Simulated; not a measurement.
An input (PBE-D3(BJ), PAW, cutoff 420 eV, spin-orbit coupling left out):

Input:
```yaml
crystal:
  lattice:
    - [3.496611933, 0, 0]
    - [1.7483059665, 3.0281547611, 0]
    - [0, 0, 18.63420671]
  atoms:
    - { symbol: Te, position: [0.3333333333, 0.3333333333, 0.4024856071] }
    - { symbol: Mo, position: [0.6666666667, 0.6666666667, 0.5] }
    - { symbol: Te, position: [0.3333333333, 0.3333333333, 0.5975143929] }
basis: { ecutwfc: 420, ecutrho_ratio: 4, xc_grid: 2, fft_grid_basis: typed }
kpoints: { mp_grid: { grid: [11, 11, 1] } }
hamiltonian:
  xc: pbe
  dispersion: d3bj
  pseudopotentials: { kind: paw }
scf: { occupations: { method: fermi_dirac, width: 0.05 } }
relax: { f_tol: 0.01, max_steps: 60, cell: { stress_tol: 0.02, fix: [c, alpha, beta] } }
output: { forces: true, stress: true }
checkpoint: { write: state.ck, write_every: 1000 }
```

Q: Which symmetry and how many k-points will the program report, and about how many plane waves at Γ?

A: Space group P-6m2 (ITA 187) with 12 operations, k-points 16 of 121, and 3837 plane waves at Γ.

Whether these cells are dynamically stable was not tested. The cell was made from MoTe₂ in the 2H-MoS2 type structure (space group P6_3/mmc, No. 194; layered, stacked along the Cartesian z axis) by this change: a free-standing slab of 1 layer (3 atoms, 3 a layer) is cut normal to the stacking axis, with 15 Å of vacuum and the in-plane cell relaxed. The D3 term's C6 switches between coordination references near this geometry, which can add small steps to energies.
